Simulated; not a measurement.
## Short convergence ladders for the (001) slab of PbI2 (cut from a parent of space group no. 164; 6 atoms in the cell)

```
CELL_PARAMETERS angstrom
      4.58280     0.00000     0.00000
     -2.29140     3.96882     0.00000
      0.00000     0.00000    24.77492
ATOMIC_POSITIONS crystal
  Pb 0.00000 0.00000 0.35843
  I  0.33333 0.66667 0.43431
  I  0.66667 0.33333 0.28254
  Pb 0.00000 0.00000 0.64157
  I  0.33333 0.66667 0.71746
  I  0.66667 0.33333 0.56569
```

Base method: PBE (plane waves, PAW).

Base settings: basis.ecutwfc = 420 eV; kpoints.mp_grid.grid = 6 6 1; hamiltonian.xc = pbe; hamiltonian.pseudopotentials = {kind: paw} (the program's default PAW files); scf.occupations.method = fermi_dirac; scf.occupations.width = 0.01 eV.

The count of work is k-points × plane waves × bands × iterations; it is no time. 

**The k-point mesh**

Only quantities that move along the ladder and can be compared are tabulated.

| kpoints.mp_grid.grid | free energy less the last step's (meV/atom) | largest difference of a force vector from the last step's (eV/Å) | gap on the mesh (eV) | count of work / last |
|---|---|---|---|---|
| 2 2 1 | 79.33 | 0.231 | 2.428 | 0.067 |
| 3 3 1 | 2.90 | 0.032 | 2.467 | 0.11 |
| 4 4 1 | 1.87 | 0.011 | 2.466 | 0.15 |
| 5 5 1 | 0.70 | 0.005 | 2.450 | 0.19 |
| 6 6 1 | 0.18 | 0.001 | 2.451 | 0.23 |
| 7 7 1 | 0.04 | 0.000 | 2.454 | 0.27 |
| 8 8 1 | 0.01 | 0.000 | 2.448 | 0.38 |
| 10 10 1 | 0.00 | 0.000 | 2.439 | 0.53 |
| 11 11 1 | 0.00 | 0.000 | 2.438 | 0.61 |
| 13 13 1 | 0.00 | 0.000 | 2.439 | 0.80 |
| 16 16 1 | 0.00 | 0.000 | 2.438 | 1.0 |

Coarsest kpoints.mp_grid.grid that holds the forces within 0.02 eV/Å of the last step, with all finer ones: 4 4 1, at 0.15 of the last step's count of work; the step before is off by 0.032 eV/Å.

Coarsest kpoints.mp_grid.grid that holds the free energy within 0.5 meV/atom of the last step, with all finer ones: 6 6 1, at 0.23 of the last step's count of work; the step before is off by 0.70 meV/atom.

**The depth of the slab**

On a (001) slab of PbI2 (cut from a parent of space group no. 164; 3 atoms in the cell), and deeper slabs.

The mesh stays at the base's, so the ladder's end is converged at best in this setting alone.

Only quantities that move along the ladder and can be compared are tabulated.

```csv
atoms,gap on the mesh (eV),count of work / last
3,2.575,0.10
6,2.451,0.28
9,2.347,0.62
12,2.297,1.0
```

Smallest size that holds the gap on the mesh within 0.1 eV: not settled: the last two steps still differ by 0.050 eV, over half the tolerance, so the ladder does not show it.

On the base run: the starting cell has typed, rounded lattice constants, without a prior relaxation at this level. The slab is cut from that crystal, and its faces are unrelaxed. Its lattice was rescaled by up to half a per cent. Spin-orbit coupling is off. Spin polarisation is off, which suits this closed-shell compound: the slab is cut between its layers, where no covalent or ionic bonds within a layer are broken.

Keys are those of the program.
